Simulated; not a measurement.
Start from BN in the zinc blende structure (space group F-43m, No. 216; a = 3.625 Å). Axes: x, y, z lie along the cube axes.

All numbers come from PBE, spin-orbit coupling left out.

For the base:

The electron mass is 0.91 mₑ along k, 0.30 mₑ across (at X).

It is then changed as follows: tensile biaxial strain of 0.52 % in the plane normal to [001], as in epitaxy on a mismatched substrate; the out-of-plane cell vector and the atoms relax.

Question: What happens to the electron mass?

Answer: The electron mass is still 0.91 mₑ along k, 0.30 mₑ across (at X).

Question: What happens to the in-plane stress?

Answer: The mean in-plane stress (compression positive) is -4.5 GPa.

The levels and masses belong to the bands next to the band gap. Masses are band curvatures over ±0.01 Å⁻¹ around the edge. Along k means along the line from Γ to the band edge. No phonon test of stability was made.
